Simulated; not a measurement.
Start of a relaxation of zinc blende InAs, (110) cell, strained to InP (held in plane at the lattice of InP):

```xyz
4
Lattice="4.2148 0.0000 0.0000 0.0000 5.9557 0.0000 0.0000 0.0000 4.4913" Properties=species:S:1:pos:R:3 pbc="T T T"
In     0.0000     0.0000     0.0000
As     2.1074     1.4889     0.0000
In     2.1074     2.9779     2.2456
As     0.0000     4.4668     2.2456
```

Level of theory: PBE (plane waves to 420 eV, PAW). No spin–orbit coupling. Its k-point mesh 7×5×7, Fermi–Dirac width 0.01 eV.

Held fixed: cell quantities a, b, angles; free forces relaxed under 0.01 eV/Å.

Question: What does it relax into, and how much energy is released?

Answer: The energy falls by 0.036 eV, and the end has space group Imm2, which the start had and the run cannot lower.

```xyz
4
Lattice="4.2148 0.0000 0.0000 0.0000 5.9557 0.0000 0.0000 0.0000 4.5018" Properties=species:S:1:pos:R:3 pbc="T T T"
In     0.0000    -0.0363     0.0000
As     2.1074     1.5252     0.0000
In     2.1074     2.9416     2.2509
As     0.0000     4.5031     2.2509
```
